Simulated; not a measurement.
Surface energy of the (211) surface of NbAs in its 1x1 cell (cut with top plane As, bottom plane Nb), outermost plane spacing 0.39 Å in the ideal cut, worked from total energies, which count from the potentials' own zero.

Level of theory: PBE (plane waves to 420 eV, PAW).

Slab: 28 atoms, As14Nb14, 10.3 Å thick at the start (thin: gaps and levels are the slab's own); k 7x5x1, smearing 0.1 eV, dipole-corrected; all atoms relaxed; no symmetry held; no spin, no spin-orbit, no U.

| quantity | value |
|---|---|
| slab, As14Nb14 | -131725.7173 eV |
| bulk cell, As2Nb2, on the slab's in-plane mesh | -18819.6030 eV |
| area of one face | 46.037 Å² |

**Question.** What surface energy follows, as the mean over the slab's two faces?

**Answer.** the slab holds N = 7 bulk cells, so E(slab) − N·E(bulk) = 11.504 eV. Divided by 2A = 92.07 Å² this is 124.9 meV/Å², and with 1 eV/Å² = 16.02 J/m², γ = 2.00 J/m².
